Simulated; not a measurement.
Start from TiB2 (space group P6/mmm, No. 191; a = 3.017 Å, c = 3.185 Å). Axes: x lies along a and z along c of the hexagonal cell.

The values are results of DFT with PBEsol, PAW potentials and a 420 eV plane-wave cutoff, scalar-relativistic without spin-orbit coupling, not measurements.

Strains are applied to the cell and any free atomic positions relax.

One change was made to it. Results:

| quantity | base | after |
|---|---|---|
| pressure (mean of the normal stresses, compression positive) | 0.0 GPa | 0.1 GPa |
| energy relative to the base (free energy F) | 0 meV/atom | +2.1 meV/atom |
| band gap | zero | zero |

**Question.** Which change produced these results?
A. tensor shear ε_xz = +0.86 %
B. tensor shear ε_xz = +1.71 %
C. tensor shear ε_xz = +2.00 %
D. tensor shear ε_xz = +0.29 %

**Answer.** A, tensor shear ε_xz = +0.86 %. For comparison, the energy relative to the base in the other runs: tensor shear ε_xz = +2.00 % gives +12 meV/atom; tensor shear ε_xz = +0.29 % gives +0.2 meV/atom; tensor shear ε_xz = +1.71 % gives +8.4 meV/atom.

The mesh was chosen for an insulator and is coarse for the gapless case. Without a gap, meshes like the base's 13×13×10 leave anisotropic stresses uncertain by several tenths of a GPa, and small strain energies with them. Stability against distortions was not tested. The final runs are not spin-polarised.
